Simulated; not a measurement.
Defect migration in RbAlF4 (P4/mmm): F vacancy, charge state +1. These are PBE, PAW (plane waves to 420 eV) values and carry that method's errors.

108-site cell at the relaxed PBE lattice, the Γ point alone, smearing 0.01 eV, spin-restricted, no finite-size correction. Static, classical nuclei. The charge state is imposed; whether it is stable for some Fermi level was not computed. Forms of the defect that were not tried may lie lower.

Barriers: single points on a 2×2×2 k-point mesh shifted by half a step at the bands' geometries.

Relaxed starting cell (atoms counted from 1):

```
Al18Rb18F71
1.0
   11.15734     0.00000     0.00000
    0.00000    11.15734     0.00000
    0.00000     0.00000    12.81145
Rb Al F
18 18 71
Direct
  0.99668   0.00242   0.99305
  0.99671   0.99677   0.50448
  0.99664   0.33144   0.99145
  0.99432   0.33817   0.51017
  0.99472   0.66261   0.98904
  0.99670   0.66812   0.50689
  0.33733   0.00240   0.99298
  0.33737   0.99675   0.50449
  0.33739   0.33139   0.99144
  0.33967   0.33816   0.51008
  0.33929   0.66258   0.98909
  0.33735   0.66813   0.50687
  0.66700   0.99949   0.99975
  0.66704   0.00056   0.49867
  0.66701   0.33382   0.00053
  0.66702   0.33242   0.49284
  0.66702   0.66735   0.00580
  0.66702   0.66635   0.49835
  0.16702   0.17969   0.24189
  0.16702   0.16657   0.74544
  0.16702   0.49849   0.25034
  0.16702   0.50000   0.74939
  0.16703   0.81822   0.25557
  0.16702   0.83334   0.75241
  0.50007   0.16690   0.24893
  0.50102   0.16659   0.74824
  0.50061   0.50001   0.24937
  0.50131   0.49999   0.74938
  0.49986   0.83330   0.24971
  0.50101   0.83333   0.75017
  0.83396   0.16690   0.24891
  0.83302   0.16659   0.74823
  0.83345   0.50001   0.24935
  0.83274   0.49999   0.74935
  0.83419   0.83330   0.24971
  0.83303   0.83333   0.75016
  0.16701   0.08145   0.34601
  0.16701   0.16879   0.88461
  0.16700   0.53186   0.38461
  0.16698   0.49593   0.88886
  0.16703   0.82507   0.39052
  0.16702   0.83466   0.89329
  0.48977   0.16803   0.38751
  0.49810   0.16699   0.88725
  0.49947   0.49839   0.38840
  0.50097   0.49935   0.88852
  0.50635   0.83476   0.38828
  0.50303   0.83319   0.88934
  0.84431   0.16805   0.38748
  0.83595   0.16701   0.88724
  0.83460   0.49835   0.38838
  0.83311   0.49937   0.88849
  0.82770   0.83477   0.38827
  0.83102   0.83317   0.88934
  0.16706   0.16998   0.10733
  0.16702   0.16568   0.60429
  0.16704   0.46367   0.11633
  0.16706   0.50407   0.61003
  0.16703   0.90627   0.14450
  0.16702   0.83074   0.61327
  0.50674   0.16540   0.11037
  0.50331   0.16663   0.60909
  0.49761   0.50172   0.11035
  0.50095   0.50066   0.61025
  0.49049   0.83209   0.11112
  0.49838   0.83297   0.61115
  0.82726   0.16537   0.11035
  0.83073   0.16662   0.60908
  0.83641   0.50175   0.11033
  0.83305   0.50066   0.61022
  0.84356   0.83208   0.11112
  0.83567   0.83300   0.61114
  0.16703   0.00000   0.74861
  0.16699   0.33034   0.28830
  0.16702   0.33334   0.74331
  0.16704   0.66597   0.21294
  0.16702   0.66657   0.75517
  0.49087   0.00011   0.24929
  0.49976   0.99996   0.74927
  0.50451   0.33334   0.24789
  0.49946   0.33339   0.74822
  0.50221   0.66676   0.25085
  0.49947   0.66655   0.75033
  0.84316   0.00011   0.24929
  0.83428   0.99996   0.74929
  0.82955   0.33334   0.24783
  0.83459   0.33339   0.74819
  0.83184   0.66676   0.25086
  0.83458   0.66656   0.75029
  0.00293   0.17654   0.24018
  0.00068   0.16669   0.74424
  0.00192   0.49862   0.25033
  0.00041   0.49993   0.74937
  0.00325   0.82525   0.25807
  0.00065   0.83330   0.75361
  0.33111   0.17659   0.24026
  0.33336   0.16670   0.74426
  0.33212   0.49860   0.25038
  0.33363   0.49992   0.74946
  0.33081   0.82525   0.25808
  0.33340   0.83329   0.75362
  0.66702   0.16005   0.25841
  0.66702   0.16665   0.75091
  0.66702   0.50126   0.24832
  0.66702   0.49996   0.74940
  0.66702   0.83897   0.24091
  0.66702   0.83329   0.74778
```
Cell charge +1.

End state 1 differs by these moves (Å; atoms that move under 0.15 Å are left out):

```csv
atom,element,Δx,Δy,Δz
5,Rb,0.07,0.05,0.15
11,Rb,-0.07,0.05,0.22
14,Rb,-0.05,-0.07,0.16
16,Rb,-0.05,0.08,0.23
19,Al,0.17,-0.15,0.19
23,Al,0.00,0.17,-0.07
31,Al,-0.15,0.00,-0.08
37,F,0.09,0.95,0.58
39,F,-0.02,-0.29,0.06
43,F,-0.24,-0.02,-0.03
49,F,0.83,-0.02,-0.52
55,F,-0.81,-0.04,0.49
57,F,0.01,0.30,-0.06
59,F,0.01,-0.70,-0.42
61,F,0.33,0.01,0.09
74,F,0.09,0.00,-0.38
76,F,-0.06,0.01,0.37
84,F,-0.22,0.03,-0.11
90,F,1.92,-1.94,0.24
94,F,-0.03,0.20,-0.10
96,F,0.04,-0.11,-0.34
102,F,0.03,0.07,0.39
```

Task: Predict the forward and backward barriers to end state 1 from PBE, PAW.

Result: forward 0.53 eV, backward 0.53 eV; at the saddle point atom 90 has neighbours Al at 1.73 Å. The saddle point's order was not checked, and it lies on a symmetry element of the cell, where a band can be held.
